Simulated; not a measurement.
## ZnSe: response to strain

The reference is ZnSe in the zinc blende structure (space group F-43m, No. 216; a = 5.733 Å). Axes: x, y, z lie along the cube axes.

Strains are applied to the cell and any free atomic positions relax; under biaxial strain the out-of-plane vector relaxes too; under stress the whole cell relaxes.

Method: Kohn–Sham DFT with the PBE functional, run with PAW and 420 eV plane waves, without spin-orbit coupling, earlier PAW set.

Candidates:
(a) biaxial strain −1.98 %, plane normal [110], relaxed out of plane
(b) uniaxial strain ε_zz = −4.02 %
(c) uniaxial stress, 2 GPa tension along x
(d) uniaxial strain ε_yy = +2.26 %

Notes on the quantities. energy relative to the base: free energy F.

Task: Order them by energy relative to the base, highest first.

Result: (b) uniaxial strain ε_zz = −4.02 % (+9.8 meV/atom), (a) biaxial strain −1.98 %, plane normal [110], relaxed out of plane (+6.4 meV/atom), (c) uniaxial stress, 2 GPa tension along x (+5.6 meV/atom), (d) uniaxial strain ε_yy = +2.26 % (+3.0 meV/atom)

Beyond what the load breaks, stability against distortions was not tested.
